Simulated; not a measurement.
(Al,Ga)N: Al5Ga3N8

A 16-atom cell of (Al,Ga)N started in the wurtzite structure, site fractions Al 0.625, Ga 0.375, short-range order -0.07 in the first shell of the mixed sites (0 is random, a negative value favours unlike neighbours), space group Pm at the end.

The mixing enthalpy is taken against the end members in the wurtzite type, relaxed in the same cell and mesh.

Methods: PBE (plane waves to 420 eV, PAW); HSE06 (plane waves to 420 eV, PAW). Geometries and values that name no level are of the first. No spin–orbit coupling; PBE gaps are too small against experiment. Its k-point mesh 3×4×4, Fermi–Dirac width 0.01 eV. HSE06 ran on meshes of its own (2×3×3); its edges and gaps are taken over the mesh and over extra points off it, mostly where PBE has its edges.

The volume per atom is 11.06 Å³ and the Al–N bonds is 1.909 Å on average, from 1.892 to 1.924 (20). The Ga–N bonds is 1.965 Å on average, from 1.951 to 1.979 (12), the mixing enthalpy per site of the mixed sublattice comes out as 10 meV and the departure of the mean lattice parameter from Vegard's line comes out as under 0.15 %, inside the noise of the relaxations. The PBE gap over the mesh and listed points off it is 3.08 eV. The HSE06 gap (2×3×3 mesh) is 4.39 eV, the gap bowing from this cell (PBE) is 0.4 eV and the gap bowing from this cell (HSE06) is 0.3 eV.

```
CELL_PARAMETERS angstrom
      6.32280     0.00000     0.00000
      0.00000     5.47540    -0.00193
      0.00000    -0.00179     5.10959
ATOMIC_POSITIONS crystal
  Al 0.00000 0.33029 0.99853
  Al 0.50000 0.33344 0.99798
  Ga 0.25168 0.83492 0.99913
  Ga 0.74832 0.83492 0.99913
  Al 0.25166 0.16871 0.49785
  Al 0.74834 0.16871 0.49785
  Al 0.50000 0.66429 0.49815
  Ga 0.00000 0.66474 0.49892
  N  0.00000 0.32286 0.37318
  N  0.50000 0.33424 0.37453
  N  0.25653 0.83755 0.38537
  N  0.74347 0.83755 0.38537
  N  0.25051 0.17519 0.87340
  N  0.74949 0.17519 0.87340
  N  0.50000 0.65844 0.87102
  N  0.00000 0.65896 0.88418
```
